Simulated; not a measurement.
# The (110) surface of RuAl in its 1x1 cell (cut with top plane Al + Ru, bottom plane Al + Ru), outermost plane spacing 2.12 Å in the ideal cut

Calculation: PBE (plane waves to 420 eV, PAW).

Set-up: 32 atoms, Al16Ru16, 31.9 Å thick at the start; mesh 12x9x1; 0.1 eV smearing; dipole correction on; all atoms relaxed; symmetry of the start imposed; no spin, no spin-orbit, no U.

```json
{
 "surface energy (mean of both faces)": "2.23 J/m²",
 "surface_energy_before_relaxation": "2.23 J/m²",
 "work_function_of_the_top_face": "4.72 eV",
 "energy_released_by_relaxation": "0.005 eV",
 "cost": "around 18 core-minutes (rough)"
}
```
